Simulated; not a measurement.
NaCl: energy against volume

NaCl (rock salt, Fm-3m, 21.969 Å³/atom at rest, cube axes along x, y and z) under an equal strain ε along all three axes. PBEsol in a plane-wave DFT program (PAW, default set), 420 eV, 10×10×10 Γ-centred mesh, Fermi-Dirac smearing 0.05 eV; ions are relaxed within the symmetry of each cell.

Here V stands for volume and E for E less E0.

```
volume (Å³/atom)  E less E0 (meV/atom)  pressure (GPa)
----------------  --------------------  --------------
20.051                               ?               ?
20.677                            6.95            1.82
20.995                            3.85            1.31
21.317                            1.69            0.85
21.641                            0.42            0.41
21.969                            0.00            0.01
22.300                            0.38           -0.37
22.635                            1.51           -0.71
22.973                            3.35           -1.03
23.314                            5.87           -1.33
```

The 9 complete rows are fitted with the third-order Birch-Murnaghan form, a cubic in V^(-2/3), E against V. With u = V^(-2/3) - 0.128, the rows have u = 0.004742, 0.003398, 0.002072, 0.000770, -0.000515, -0.001779, -0.003028, -0.004257, -0.005466. Least squares gives E = 0.073 + 265.7·u + 246470·u² + 709797·u³. Residuals (row less fit): -0.001, 0.000, 0.002, -0.004, -0.001, 0.004, 0.001, -0.004, 0.001; standard error 0.003 (degrees of freedom: 5). Its minimum lies at u = -0.000540, so V0 = (0.127460)^(-3/2) = 21.98. There d²E/du² = 490600, so B0 = (4/9) × 21.98^(-7/3) × 490600 × 0.160218 = 25.8 GPa (the last factor turns the table's units into GPa).

What does the fit predict for E at V = 20.051, and how far is the calculated value from it?

u = 0.007491, so E = 0.073 + 265.7 × 0.007491 + 246470 × 0.007491² + 709797 × 0.007491³ = 16.192 meV/atom. The calculation gives 16.20 meV/atom, 0.008 meV/atom above the prediction (0.0 % of the range of E in the table). The row lies outside the fitted rows, so this is an extrapolation. The fitted rows scatter only by rounding.

Other structures, which can take over under pressure, weren't tried. Rows are the converged runs of the series near zero and its far end; series whose fitted rows scatter by over a few per cent of the range, as at a crossing or softening among them, aren't shown in this form.
